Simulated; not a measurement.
Cell and atoms of amorphous Hf$_{18}$O$_{39}$Sc$_{2}$: The frame is taken from the quench, at a set temperature of 300 K (mean kinetic temperature of the stretch 342 K), run with the CHGNet potential and a short-range wall. O atoms were pushed apart under 1.9 Å during the dynamics, to hinder bonds among them. The volume is set by the preparation, not predicted. It is a model cell: composition and starting density were chosen by hand, and all elements were melted together. The stretch lasted under a few ps.

```yaml
crystal:
  lattice:
    - [9.13629, 0.00000, 0.00000]
    - [0.00000, 9.13629, 0.00000]
    - [0.00000, 0.00000, 9.13629]
  atoms:
    - { symbol: Hf, position: [0.98531, 0.11408, 0.71050] }
    - { symbol: Hf, position: [0.26112, 0.69210, 0.07346] }
    - { symbol: Hf, position: [0.04233, 0.40426, 0.40049] }
    - { symbol: Hf, position: [0.30432, 0.04896, 0.92083] }
    - { symbol: Hf, position: [0.73092, 0.78609, 0.61520] }
    - { symbol: Hf, position: [0.56396, 0.53433, 0.89172] }
    - { symbol: Hf, position: [0.98731, 0.80522, 0.86908] }
    - { symbol: Hf, position: [0.72445, 0.37525, 0.20848] }
    - { symbol: Hf, position: [0.37199, 0.32648, 0.18868] }
    - { symbol: Hf, position: [0.86072, 0.73362, 0.21007] }
    - { symbol: Hf, position: [0.44388, 0.48919, 0.50839] }
    - { symbol: Hf, position: [0.12609, 0.78382, 0.46475] }
    - { symbol: Hf, position: [0.81125, 0.43420, 0.65083] }
    - { symbol: Hf, position: [0.98796, 0.17890, 0.06249] }
    - { symbol: Hf, position: [0.16770, 0.43261, 0.81656] }
    - { symbol: Hf, position: [0.44451, 0.89546, 0.32215] }
    - { symbol: Hf, position: [0.58784, 0.87119, 0.01674] }
    - { symbol: Hf, position: [0.29601, 0.15278, 0.50409] }
    - { symbol: O, position: [0.28631, 0.65079, 0.56247] }
    - { symbol: O, position: [0.53219, 0.45310, 0.32103] }
    - { symbol: O, position: [0.76777, 0.56016, 0.11370] }
    - { symbol: O, position: [0.80653, 0.83333, 0.00991] }
    - { symbol: O, position: [0.83622, 0.63985, 0.74885] }
    - { symbol: O, position: [0.66472, 0.36695, 0.79514] }
    - { symbol: O, position: [0.05346, 0.77951, 0.12300] }
    - { symbol: O, position: [0.03198, 0.45411, 0.63652] }
    - { symbol: O, position: [0.48756, 0.67889, 0.04371] }
    - { symbol: O, position: [0.87577, 0.81219, 0.44975] }
    - { symbol: O, position: [0.37000, 0.92353, 0.10017] }
    - { symbol: O, position: [0.25569, 0.46920, 0.03996] }
    - { symbol: O, position: [0.38392, 0.03102, 0.68570] }
    - { symbol: O, position: [0.05897, 0.02019, 0.91786] }
    - { symbol: O, position: [0.38730, 0.48799, 0.77806] }
    - { symbol: O, position: [0.98756, 0.34446, 0.20644] }
    - { symbol: O, position: [0.22335, 0.18313, 0.09021] }
    - { symbol: O, position: [0.47432, 0.27934, 0.57594] }
    - { symbol: O, position: [0.53320, 0.07117, 0.91576] }
    - { symbol: O, position: [0.78546, 0.17390, 0.12821] }
    - { symbol: O, position: [0.07720, 0.87326, 0.65569] }
    - { symbol: O, position: [0.07111, 0.18157, 0.49914] }
    - { symbol: O, position: [0.54599, 0.36453, 0.05566] }
    - { symbol: O, position: [0.44087, 0.14029, 0.30850] }
    - { symbol: O, position: [0.62016, 0.58108, 0.59591] }
    - { symbol: O, position: [0.03201, 0.61091, 0.34091] }
    - { symbol: O, position: [0.57110, 0.76882, 0.80647] }
    - { symbol: O, position: [0.83467, 0.94472, 0.74584] }
    - { symbol: O, position: [0.53138, 0.86387, 0.52717] }
    - { symbol: O, position: [0.26936, 0.36358, 0.39587] }
    - { symbol: O, position: [0.63859, 0.84219, 0.23263] }
    - { symbol: O, position: [0.81278, 0.40309, 0.42917] }
    - { symbol: O, position: [0.26355, 0.81986, 0.87879] }
    - { symbol: O, position: [0.24173, 0.95527, 0.42774] }
    - { symbol: O, position: [0.08419, 0.61481, 0.88410] }
    - { symbol: O, position: [0.80609, 0.21013, 0.64808] }
    - { symbol: O, position: [0.97354, 0.29505, 0.86645] }
    - { symbol: O, position: [0.32495, 0.71404, 0.29133] }
    - { symbol: O, position: [0.22250, 0.21532, 0.77035] }
    - { symbol: Sc, position: [0.59255, 0.16673, 0.71845] }
    - { symbol: Sc, position: [0.38263, 0.79629, 0.69609] }
```

Computed with PBE, scalar-relativistic without spin-orbit coupling (plane waves to 420 eV, PAW). Sampling: the zone centre alone; Fermi-Dirac width 0.02 eV; no spin polarisation.

Question: What static pressure (without the ions' kinetic part) does the frame have on this sampling and cutoff?

Answer: 36.9 kbar

Question: Give the forces on the atoms.

Answer: 
| atom | Fx | Fy | Fz |
|---|---|---|---|
| Hf1 | 1.19 | -0.04 | -1.18 |
| Hf2 | -0.42 | 0.34 | 0.03 |
| Hf3 | -0.25 | -0.51 | 1.28 |
| Hf4 | -0.35 | 0.13 | -1.26 |
| Hf5 | -0.04 | 0.77 | 0.18 |
| Hf6 | -0.13 | -0.20 | -0.20 |
| Hf7 | -0.40 | -0.29 | -0.38 |
| Hf8 | 0.05 | -0.99 | 0.96 |
| Hf9 | 0.13 | -0.27 | -0.69 |
| Hf10 | -0.73 | 0.31 | 1.03 |
| Hf11 | -0.64 | -0.01 | 1.22 |
| Hf12 | -1.64 | -2.10 | 0.14 |
| Hf13 | -0.12 | 1.11 | -0.39 |
| Hf14 | 0.00 | 1.33 | -0.98 |
| Hf15 | 0.37 | -0.98 | 0.17 |
| Hf16 | 0.04 | 0.78 | -0.34 |
| Hf17 | 0.61 | 1.28 | -1.45 |
| Hf18 | 0.28 | 0.43 | 1.63 |
| O19 | -0.73 | 0.13 | -0.19 |
| O20 | 0.56 | -0.62 | -1.39 |
| O21 | 0.71 | 0.12 | 0.08 |
| O22 | 0.50 | 0.01 | 0.24 |
| O23 | 0.18 | 0.82 | 0.53 |
| O24 | -0.65 | -0.20 | 1.13 |
| O25 | 0.59 | 0.71 | -0.62 |
| O26 | 0.89 | -0.25 | -1.08 |
| O27 | -0.58 | -1.42 | 0.30 |
| O28 | 0.04 | -0.39 | -1.40 |
| O29 | 0.72 | 0.03 | 0.88 |
| O30 | 0.60 | -0.13 | 1.35 |
| O31 | -0.09 | -0.80 | 0.03 |
| O32 | -0.14 | -0.32 | -0.01 |
| O33 | -0.18 | 0.71 | -0.30 |
| O34 | -0.19 | 0.05 | -0.92 |
| O35 | 0.13 | -0.02 | -0.13 |
| O36 | 0.11 | 0.59 | -0.11 |
| O37 | -0.17 | -0.24 | 0.34 |
| O38 | -0.41 | -0.08 | 0.03 |
| O39 | 0.57 | 0.08 | 0.59 |
| O40 | 0.24 | -0.08 | 0.80 |
| O41 | -0.10 | 0.20 | 0.42 |
| O42 | -0.74 | -0.60 | 0.61 |
| O43 | 0.39 | -0.41 | -0.55 |
| O44 | 0.09 | 0.46 | 0.11 |
| O45 | 0.49 | -0.24 | 0.28 |
| O46 | -1.03 | -0.08 | -0.50 |
| O47 | 1.02 | -0.38 | -0.54 |
| O48 | -0.45 | 0.60 | -0.40 |
| O49 | 0.82 | 0.01 | 0.41 |
| O50 | -0.14 | 0.10 | -0.66 |
| O51 | -0.20 | 0.70 | 0.24 |
| O52 | 0.90 | 0.33 | -1.04 |
| O53 | 0.02 | 0.51 | 0.85 |
| O54 | -0.64 | -1.17 | -0.84 |
| O55 | -0.17 | -0.57 | 1.71 |
| O56 | -0.68 | -0.26 | -0.02 |
| O57 | -0.60 | 0.13 | -0.42 |
| Sc58 | 0.22 | -0.38 | 0.79 |
| Sc59 | 0.17 | 1.27 | -0.37 |
(forces in eV/Å)
